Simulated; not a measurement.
Take ZnO in the wurtzite structure (space group P6_3mc, No. 186) as the base.

```
CELL_PARAMETERS angstrom
      3.27948     0.00000     0.00000
     -1.63974     2.84011     0.00000
      0.00000     0.00000     5.29371
ATOMIC_POSITIONS crystal
  Zn 0.33333 0.66667 0.00146
  Zn 0.66667 0.33333 0.50146
  O  0.33333 0.66667 0.38054
  O  0.66667 0.33333 0.88054
```

Cartesian axes are those of the cell as printed.

Calculations: plane-wave PAW DFT at the PBE level (unnamed code 420 eV), without spin-orbit coupling.

Modification: tensor shear ε_xz = +2.00 % (engineering shear γ = 0.0400), atoms relaxed at fixed cell.

### Question
Predict the stress tensor and what it implies for the stiffness.

### Answer
Stress of the strained cell less that of the base (GPa, compression positive):
```
  -0.11    0.00   -1.49
   0.00   -0.01    0.00
  -1.49    0.00    0.00
```

Then −Δσ/γ with γ = 2ε = 0.0400 gives secant stiffness values (nonlinear terms included at this strain): C55 ≈ 37 GPa.

No phonon test of stability was made.
